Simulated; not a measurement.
Base system: TiB2 (space group P6/mmm, No. 191; a = 3.025 Å, c = 3.224 Å).

The other end (x = 1) is HfB2 (space group P6/mmm, No. 191): 9.88 Å³/atom, gap zero.

All numbers come from plane-wave PAW DFT at the r2SCAN level (unnamed code 500 eV), without spin-orbit coupling, earlier PAW set.

Base values:

Shortest interatomic distance: 1.746 Å

Now apply this change: Hf replaces 50.0 % of the Ti, ordered in a cell of 12 atoms (starting symmetry C2/m) and fully relaxed.

Starting cell:

```xyz
12
Lattice="-3.1037 0.0000 0.0000 1.5519 -2.6879 -3.3079 0.0000 -5.3758 6.6157" Properties=species:S:1:pos:R:3 pbc="T T T"
Ti     0.0000     0.0000     0.0000
Ti     0.0000    -5.3758     3.3079
Hf    -1.5519    -2.6879     3.3079
Hf    -1.5519    -2.6879     0.0000
B     -1.5519    -6.2718     4.9618
B     -1.5519    -6.2718     1.6539
B      0.0000    -3.5839     1.6539
B      0.0000    -3.5839    -1.6539
B      0.0000    -1.7919    -1.6539
B     -1.5519    -4.4798     4.9618
B     -1.5519    -4.4798     1.6539
B      0.0000    -1.7919     1.6539
```

How does this affect the mixing energy and shortest interatomic distance?

The mixing energy comes out as +0.03 eV/atom (to 0.01 eV only: unlike meshes or grids); the shortest interatomic distance remains 1.746 Å.

Each cell is one ordered arrangement of few atoms, which overstates ordering effects compared with a random alloy. No phonon test of stability was made. All final runs are without spin polarisation.
